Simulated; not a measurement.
Structures of equal composition on the (111)B surface of zinc-blende InP (P plane on top): 2x2 P adatom at H3; 2x2 P adatom at T1; 2x2 P adatom at T4. The slabs share one bottom face, and each structure is named by its start. These are constructed structures in small cells; real faces may alloy, dewet or reconstruct in larger ones, and not all known structures of the face are among them. Slabs of about 14 Å, Fermi-Dirac smearing of 0.025 eV. Bottom of the slabs: H caps. Relaxed from the named starts with such symmetry as they have, on meshes of like density; energies extrapolated to zero smearing; no spin polarisation, no spin-orbit coupling, no U.

Level of theory: r2SCAN, at the PBE geometry (plane waves to 500 eV, PAW).

Question: Put the candidates in order of energy per 1x1 cell, lowest first, for r2SCAN, at the PBE geometry.

Answer: 2x2 P adatom at H3 (0.000 eV (3 P–P bonds formed), gap 0.49 eV on the mesh), 2x2 P adatom at T4 (0.042 eV (3 P–P bonds formed), gap 0.68 eV on the mesh), 2x2 P adatom at T1 (0.310 eV, a narrow gap of 0.16 eV by band count)
